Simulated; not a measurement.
The reference is InAs in the zinc blende structure (space group F-43m, No. 216; a = 6.0261 Å). Axes: x, y, z lie along the cube axes.

Level of theory: LDA, spin-orbit coupling left out. At this level unstrained InAs wrongly has no gap: the s-like state at Γ, the conduction-band minimum of the real semiconductor, falls below the p-like valence-band top. The Γ energies below therefore belong to p-like states split by strain, not to the real Γ valley.

Strains are applied to the cell and any free atomic positions relax.

One change was made to it. Results:

```csv
quantity,base,after
"valley order (the lowest conduction-band minima on the path, energy above the VBM, named in the base's zone)",–,Γ 0.02 eV; L along [1-11] 0.79 eV; L along [11-1] 0.83 eV; X along [001] 1.41 eV
energy relative to the base (free energy F),0 meV/atom,+0.1 meV/atom
"pressure (mean of the normal stresses, compression positive)",0.0 GPa,0.0 GPa
shortest interatomic distance,2.609 Å,2.608 Å
```

Task: Which of these changes matches the shifts?
(A) tensor shear ε_xy = +1.71 %
(B) tensor shear ε_xy = +1.43 %
(C) tensor shear ε_xy = +0.29 %

Result: C, tensor shear ε_xy = +0.29 %. For comparison, the valley order in the other runs: tensor shear ε_xy = +1.71 % gives Γ 0.04 eV; L along [1-1-1] 0.59 eV; L along [111] 0.87 eV; X along [001] 1.23 eV; tensor shear ε_xy = +1.43 % gives Γ 0.03 eV; L along [1-1-1] 0.62 eV; L along [111] 0.85 eV; X along [001] 1.26 eV.

Whether these cells are dynamically stable was not tested. The final runs are not spin-polarised.
